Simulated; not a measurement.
# Computed paths: interstitial O in silicon strained by +1.5 % along x and y, z held, neutral cell

Defect migration in silicon strained by +1.5 % along x and y, z held: interstitial O, neutral cell. Method: PBE, PAW (plane waves to 420 eV).

Settings: 64 host sites, the strained lattice (strain from the relaxed PBE one, atoms relaxed), a 2×2×2 k-point mesh shifted by half a step, smearing 0.01 eV, spin-restricted, no image-charge correction. Static, classical nuclei. The charge state is imposed; whether it is stable for some Fermi level was not computed. Sites that were not tried may lie lower.

Barriers: single points on a 3×3×3 k-point mesh shifted by half a step at the bands' geometries.

| Route | Start site over the lowest site run (eV) | Hop (Å) | Forward barrier (eV) | Backward barrier (eV) | Neighbours at the start | Neighbours at the saddle | Saddle order | Forward, on the band's own sampling (eV) |
|---|---|---|---|---|---|---|---|---|
| a concerted move, in which O travels most | 0.00 | 1.86 | 2.29 | 2.29 | 2 Si at 1.63 Å | Si at 1.69, Si at 1.75 Å | not checked | 2.26 |

Paths come from CI-NEB runs.   A further band (a concerted move, in which O travels most, 1.72 Å) gave 2.25 eV forward on its own sampling, 2.25 eV above the lowest site run, but spin polarisation lowers one of its points by 0.04 eV, so it is not taken as a result. Spin polarisation also lowers a point of the tabulated route, by 0.02 eV, which the spin-restricted barriers above leave out.
